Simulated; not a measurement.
Starting structure for the (110) surface of TiAl3 in its 1x1 cell (cut with top plane Al + Ti, bottom plane 2 Al), outermost plane spacing 1.36 Å in the ideal cut.

```xyz
16
Lattice="5.0961 0.0000 0.0000 2.1932 4.6000 0.0000 0.0000 0.0000 26.0000" Properties=species:S:1:pos:R:3 pbc="T T T"
Al     2.5480     0.0000     8.2406
Al     1.0966     2.3000     8.2406
Al     0.0000     0.0000     9.6004
Ti     3.6447     2.3000     9.6004
Al     1.0966     2.3000    10.9603
Al     2.5480     0.0000    10.9603
Al     3.6447     2.3000    12.3201
Ti     0.0000     0.0000    12.3201
Al     2.5480     0.0000    13.6799
Al     1.0966     2.3000    13.6799
Al     0.0000     0.0000    15.0397
Ti     3.6447     2.3000    15.0397
Al     1.0966     2.3000    16.3996
Al     2.5480     0.0000    16.3996
Al     3.6447     2.3000    17.7594
Ti     0.0000     0.0000    17.7594
```

Computed with PBE (plane waves to 420 eV, PAW).

Slab: 16 atoms, Al12Ti4, 9.5 Å thick at the start (thin: gaps and levels are the slab's own); k 8x8x1, smearing 0.1 eV, dipole-corrected; all atoms relaxed; start symmetry kept, larger cells not searched; no spin, no spin-orbit, no U.

Problem. Which atoms move most when this structure relaxes, how far, and what energy is gained?

Solution. the energy falls by 0.22 eV. Moves over a fifth of the largest (Å, atoms counted from 1):

```
atom    Δx    Δy     Δz
----  ----  ----  -----
Al3   0.00  0.00  -0.19
Al13  0.00  0.00   0.09
Al14  0.00  0.00   0.09
Ti16  0.00  0.00  -0.09
Al1   0.00  0.00   0.08
Al2   0.00  0.00   0.08
Ti12  0.00  0.00  -0.08
Al15  0.00  0.00   0.05
Ti4   0.00  0.00  -0.04
Al7   0.00  0.00  -0.04
```

Path of the relaxation:

| step | E − E_final (eV) | largest force component (eV/Å) |
|---|---|---|
| 1 | 0.220 | 0.815 |
| 2 | 0.055 | 0.765 |
| 3 | 0.001 | 0.112 |
| 4 | 0.000 | 0.011 |
| 5 | 0.000 | 0.011 |
